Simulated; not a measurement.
Ti vacancy in TiAl (P4/mmm) (start: the Ti site; 36-site cell, 4×4×5 shifted sampling), Ti-rich (Δμ(Ti) = -0.16 eV, bounded by Ti3Al (P6_3/mmc); only phases computed here count, gases as isolated molecules at 0 K). These are PBE, PAW (plane waves to 420 eV) values and carry that method's errors. In charge state 0 (not spin-polarised) the formation energy is 1.75 eV. The crystal has 3.08 × 10^22 Ti sites per cm³.

Problem. Estimate the equilibrium concentration at 900 K in the dilute limit, leaving out vibrational entropy and degeneracy.

Solution. kT = 0.0776 eV; c = N exp(−E_f / kT) = 3.08 × 10^22 × exp(−22.6) ≈ 5 × 10^12 cm^-3. An error of 0.2 eV in E_f moves this by a factor of 13.
